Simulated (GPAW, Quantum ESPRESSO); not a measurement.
**One structure in several programs: MgSe (Fm-3m, 2 atoms in the cell)**

Self-consistent single point.

```xyz
2
Lattice="0.0000 2.7026 2.7026 2.7026 0.0000 2.7026 2.7026 2.7026 0.0000" Properties=species:S:1:pos:R:3 pbc="T T T"
Mg     0.0000     0.0000     0.0000
Se     2.7026     2.7026     2.7026
```

Shared settings, as Quantum ESPRESSO writes them: occupations = fixed; K_POINTS = automatic 1 1 1 0 0 0. Potentials and cutoffs stand in the table.

| code | model | pressure (GPa) | cutoff |
|---|---|---|---|
| GPAW | PBE, GPAW PAW datasets PBE (gpaw-data 1.0.1) | 56.22 | 850 eV |
| Quantum ESPRESSO | PBE, PseudoDojo standard norm-conserving (PBE) pseudopotentials | 55.78 | 90 Ry |

The spread over the programs that give each value: pressure within 0.44 GPa.

On the base mesh (9 9 9 0 0 0) the same programs gave: Quantum ESPRESSO pressure 3.93 GPa, gap on the mesh 1.988 eV; GPAW pressure 3.82 GPa.

The values differ from the base mesh's, so the mesh still matters here: the table compares the programs at equal settings.

The starting cell comes from a database of computed structures (which also holds hypothetical and non-ambient phases and stackings), without a prior relaxation at this level. Its lattice was rescaled by a random factor within 2.5 % of one.

Left out of this page: ABINIT (with a known weakness of the program); CP2K (on another mesh); Elk and FLEUR (not drawn, or without a comparable value); SIESTA (unsound by tests on forces, stress, charge or solver warnings).
